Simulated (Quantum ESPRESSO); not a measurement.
Worked example: self-consistent single point of Na2S (Fm-3m, 3 atoms in the cell) in Quantum ESPRESSO.

Level of theory: PBE, SSSP 1.1.2 efficiency (PBE) pseudopotentials (plane waves; Quantum ESPRESSO 7.5).

The change in words: lattice scaled by 0.98. Reference geometry:
```yaml
crystal:
  lattice:
    - [-3.24916, 0.00000, 3.24916]
    - [0.00000, 3.24916, 3.24916]
    - [-3.24916, 3.24916, 0.00000]
  atoms:
    - { symbol: Na, position: [0.25000, 0.25000, 0.25000] }
    - { symbol: Na, position: [0.75000, 0.75000, 0.75000] }
    - { symbol: S, position: [0.00000, 0.00000, 0.00000] }
```

Reference input (self-consistent single point, DFT, PBE, plane waves, SSSP 1.1.2 efficiency (PBE) pseudopotentials): ecutwfc = 40 Ry; ecutrho = 320 Ry; occupations = fixed; potentials = {Na: na_pbe_v1.5.uspp.F.UPF, S: s_pbe_v1.4.uspp.F.UPF}; K_POINTS = automatic 5 5 5 0 0 0; nbnd = 16; conv_thr = 1e-08 Ry; mixing_beta = 0.5. This run's input differs from it in these lines:

```diff
@@ -9,3 +9,3 @@
   ibrav = 2
-  celldm(1) = 12.28002617
+  celldm(1) = 12.03442603
   nat = 3
```

Output (repeated stretches shortened):

```
     Self-consistent Calculation

     iteration #  1     ecut=    40.00 Ry     beta= 0.50

     Threshold (ethr) on eigenvalues was too large:
     Diagonalizing with lowered threshold

     total energy              =    -214.97297637 Ry
     estimated scf accuracy    <       0.19960559 Ry

     iteration #  2     ecut=    40.00 Ry     beta= 0.50

     total energy              =    -215.02014561 Ry
     estimated scf accuracy    <       0.01340603 Ry

     iteration #  3     ecut=    40.00 Ry     beta= 0.50

     total energy              =    -215.02177098 Ry
     estimated scf accuracy    <       0.00225120 Ry

   [... 5 blocks of this kind left out ...]

     iteration #  9     ecut=    40.00 Ry     beta= 0.50

     total energy              =    -215.02192570 Ry
     estimated scf accuracy    <       0.00000005 Ry

     iteration # 10     ecut=    40.00 Ry     beta= 0.50
     End of self-consistent calculation

     highest occupied, lowest unoccupied level (ev):     2.3838    5.1448

!    total energy              =    -215.02192571 Ry
     estimated scf accuracy    <          9.0E-09 Ry

     convergence has been achieved in  10 iterations

     Forces acting on atoms (cartesian axes, Ry/au):

     atom    1 type  1   force =    -0.00000000    0.00000000   -0.00000000
   [... zero for the other atoms too ...]

     Total force =     0.000000     Total SCF correction =     0.000000

          total   stress  (Ry/bohr**3)                   (kbar)     P=       32.94
   0.00022393  -0.00000000  -0.00000000           32.94       -0.00       -0.00
  -0.00000000   0.00022393   0.00000000           -0.00       32.94        0.00
  -0.00000000   0.00000000   0.00022393           -0.00        0.00       32.94

   JOB DONE.
```

The run converged in 10 iterations. Against the reference run the free energy goes up by 18.1 meV/atom, the pressure goes from 1.08 to 3.29 GPa and the gap on the mesh goes from 2.551 to 2.761 eV.

The starting cell comes from a database of computed structures (which also holds hypothetical and non-ambient phases and stackings), without a prior relaxation at this level. For this run, on top of that: lattice scaled by 0.98. With a pressure of about 3 GPa the cell is away from its equilibrium volume at this level.
